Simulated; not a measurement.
The reference is PbTiO₃ (space group P4mm, No. 99).

```yaml
crystal:
  lattice:
    - [3.83905, 0.00000, 0.00000]
    - [0.00000, 3.83905, 0.00000]
    - [0.00000, 0.00000, 4.78148]
  atoms:
    - { symbol: Ti, position: [0.50000, 0.50000, 0.48107] }
    - { symbol: Pb, position: [0.00000, 0.00000, 0.04008] }
    - { symbol: O, position: [0.50000, 0.50000, 0.84497] }
    - { symbol: O, position: [0.50000, 0.00000, 0.36994] }
    - { symbol: O, position: [0.00000, 0.50000, 0.36994] }
```

Calculations: Kohn–Sham DFT with the PBE functional, run with PAW and 420 eV plane waves, no spin-orbit coupling.

For the base:

The valley order is Z (0, 0, 1/2) 1.97 eV; M (1/2, 1/2, 0) 2.82 eV; X (0, 1/2, 0) 2.89 eV; A (1/2, 1/2, 1/2) 2.98 eV.

Modification: 0.705 holes added to each cell, a density of 1.0×10^22 cm⁻³, with a uniform compensating background at fixed cell and a 300 K Fermi–Dirac width.

**Question.** Estimate the effect on the valley order, Fermi level from band edge and largest internal atomic displacement.

**Answer.** The valley order (the lowest conduction-band minima on the path, energy above the VBM, named in the base's zone) goes from Z (0, 0, 1/2) 1.97 eV; M (1/2, 1/2, 0) 2.82 eV; X (0, 1/2, 0) 2.89 eV; A (1/2, 1/2, 1/2) 2.98 eV to Z (0, 0, 1/2) 1.92 eV; M (1/2, 1/2, 0) 2.83 eV; A (1/2, 1/2, 1/2) 2.94 eV; the Fermi level relative to the doped band's edge (positive inside the band; to 0.05 eV) comes out as +0.85 eV; the largest internal atomic displacement amounts to 0.025 Å.

Carriers are added with a uniform compensating background; total energy and stress of such cells depend on the potential's zero and are not compared; many-body gap narrowing is missing at this level. Spin-orbit coupling, missing from the scalar runs, can matter with Pb. The levels and masses belong to the bands next to the band gap. No phonon test of stability was made. All final runs are without spin polarisation.
